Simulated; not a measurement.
## By hand: formation energy of V_Os in Os (hcp, P6₃/mmc)

Consider the formation energy of V_Os in Os (hcp, P6₃/mmc). Reaction: 35 Os (hcp) → cell A.

A: a supercell of 36 sites of Os (hcp, P6₃/mmc) with one empty Os site amid 12 Os; spin state with PBE: run without spin.

Setting: static, neutral cells (PAW) whose structures rest at the PBE level. The program runs with its PAW set soft_1. Other levels take these structures. The lattices are those relaxed with PBE, so at other levels the solids can be strained. Larger cells are relaxed from a start prepared with the learned potential CHGNet, on a coarser mesh till forces fall under 0.03 eV/Å, which some starts already meet. A dispersion term (D3(BJ), or D4 for r2SCAN) was computed beside these levels and is taken off wherever the name lacks it. Space groups of crystals are read within 0.01 Å. Spin-orbit coupling is left out. Mesh and cell size may move defect energies by 0.1 eV or more. Cell A has symmetry P-6m2 within 0.02 Å and got no random move, so less symmetric positions, which may lie lower, weren't tried.

Total energies of the cells in eV, at zero smearing width. They compare only within one column; the weights balance every element.

```csv
cell,atoms,weight,r2SCAN
A: Os:V_Os,35,+1,-398955.25858
Os (hcp),36,−35/36,-410357.43027
```

r2SCAN: (-398955.25858) − 35/36 × (-410357.43027) = 3.354 eV.

What follows from the r2SCAN value: With the reservoirs of the reaction as written, and without entropy terms or charged states, the share of sites that hold the defect in equilibrium is exp(−3.35 eV/k_BT) = 1.3×10^-17 at 1000 K.
